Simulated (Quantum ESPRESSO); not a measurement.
A self-consistent single point of LaBr2 (P6_3/mmc, 6 atoms in the cell) with Quantum ESPRESSO.

Computed with PBEsol, GBRV 1.5 ultrasoft (PBESOL) pseudopotentials (plane waves; Quantum ESPRESSO).

The change in words: lattice scaled by 0.98. Reference geometry:
```
CELL_PARAMETERS angstrom
      4.12943     0.00000     0.00000
     -2.06472     3.57619     0.00000
      0.00000     0.00000    15.23915
ATOMIC_POSITIONS crystal
  La 0.00000 0.00000 0.75000
  La 0.00000 0.00000 0.25000
  Br 0.33333 0.66667 0.12424
  Br 0.66667 0.33333 0.87576
  Br 0.66667 0.33333 0.62424
  Br 0.33333 0.66667 0.37576
```

Reference input (self-consistent single point, DFT, PBEsol, plane waves, GBRV 1.5 ultrasoft (PBESOL) pseudopotentials): ecutwfc = 40 Ry; ecutrho = 200 Ry; occupations = fixed; potentials = {La: la_pbesol_v1.uspp.F.UPF, Br: br_pbesol_v1.4.uspp.F.UPF}; K_POINTS = automatic 5 5 2 0 0 0; nbnd = 27; conv_thr = 1e-10 Ry; mixing_beta = 0.4. This run's input differs from it in these lines:

```diff
@@ -10,4 +10,4 @@
     ibrav = 4
-    celldm(1) = 7.8034984944
-    celldm(3) = 3.690372964460
+    celldm(1) = 7.6474280913
+    celldm(3) = 3.690373173545
     nat = 6
@@ -27,8 +27,8 @@
 ATOMIC_POSITIONS {alat}
-La    0.0000000000    0.0000000000    2.7677797233
-La    0.0000000000    0.0000000000    0.9225932411
-Br    0.0000000000    0.5773502692    0.4584919371
-Br    0.5000000000    0.2886751346    3.2318810274
-Br    0.5000000000    0.2886751346    2.3036784193
-Br    0.0000000000    0.5773502692    1.3866945451
+La    0.0000000000    0.0000000000    2.7677798802
+La    0.0000000000    0.0000000000    0.9225932934
+Br    0.0000000000    0.5773502692    0.4584919631
+Br    0.5000000000    0.2886751346    3.2318812105
+Br    0.5000000000    0.2886751346    2.3036785498
+Br    0.0000000000    0.5773502692    1.3866946237
 K_POINTS {automatic}
```

Output (repeated stretches shortened):

```
     Self-consistent Calculation

     iteration #  1     ecut=    40.00 Ry     beta= 0.40

     Threshold (ethr) on eigenvalues was too large:
     Diagonalizing with lowered threshold

     negative rho (up, down):  1.140E-01 0.000E+00

     total energy              =    -367.07965519 Ry
     estimated scf accuracy    <       0.32780674 Ry

     iteration #  2     ecut=    40.00 Ry     beta= 0.40

     negative rho (up, down):  1.097E-01 0.000E+00

     total energy              =    -367.16373485 Ry
     estimated scf accuracy    <       0.01612090 Ry

     iteration #  3     ecut=    40.00 Ry     beta= 0.40
     c_bands:  1 eigenvalues not converged
     c_bands:  1 eigenvalues not converged

     negative rho (up, down):  1.106E-01 0.000E+00

     total energy              =    -367.16685493 Ry
     estimated scf accuracy    <       0.01900852 Ry

   [... 29 blocks of this kind left out ...]

     iteration # 33     ecut=    40.00 Ry     beta= 0.40
     c_bands:  1 eigenvalues not converged

     negative rho (up, down):  1.045E-01 0.000E+00

     total energy              =    -367.17712852 Ry
     estimated scf accuracy    <          1.7E-10 Ry

     iteration # 34     ecut=    40.00 Ry     beta= 0.40

     negative rho (up, down):  1.045E-01 0.000E+00
     End of self-consistent calculation

     highest occupied, lowest unoccupied level (ev):     6.9809    6.5513

!    total energy              =    -367.17712852 Ry
     estimated scf accuracy    <          6.0E-11 Ry

     convergence has been achieved in  34 iterations

     negative rho (up, down):  1.045E-01 0.000E+00

     Forces acting on atoms (cartesian axes, Ry/au):

     atom    1 type  1   force =     0.00000000    0.00000000   -0.00000000
     atom    2 type  1   force =     0.00000000   -0.00000000    0.00000000
     atom    3 type  2   force =    -0.00000000   -0.00000000   -0.00602755
     atom    4 type  2   force =     0.00000000    0.00000000    0.00602755
     atom    5 type  2   force =    -0.00000000    0.00000000   -0.00602755
     atom    6 type  2   force =     0.00000000   -0.00000000    0.00602755

     Total force =     0.012055     Total SCF correction =     0.000016

     negative rho (up, down):  1.045E-01 0.000E+00
          total   stress  (Ry/bohr**3)                   (kbar)     P=        6.65
   0.00004683   0.00000000   0.00000000            6.89        0.00        0.00
   0.00000000   0.00004683   0.00000000            0.00        6.89        0.00
   0.00000000   0.00000000   0.00004191            0.00        0.00        6.17

   JOB DONE.
```

The run converged in 34 iterations, but not to a proper ground state: the highest occupied level (6.98 eV) lies above the lowest unoccupied one (6.55 eV). The bands overlap, and fixed occupations fill the same number of them at every k-point, as in an insulator. The reference run has the same fault. Both runs are also without spin polarisation, though La(II) has an unpaired d electron, so a magnetic state may lie lower. Energies, forces and pressures here belong to this constrained filling; smearing and a spin-polarised run would be needed to check them. Against the reference run the free energy goes down by 6.5 meV/atom, the pressure goes from -1.51 to 0.66 GPa and the largest force goes from 0.253 to 0.155 eV/Å. The full log also holds: “c_bands:  2 eigenvalues not converged”.

The starting cell comes from a database of computed structures (which also holds hypothetical and non-ambient phases and stackings), without a prior relaxation at this level. Its lattice was rescaled by a random factor within 2.5 % of one. For this run, on top of that: lattice scaled by 0.98.

Cost on one core of a shared machine: roughly 4 min.
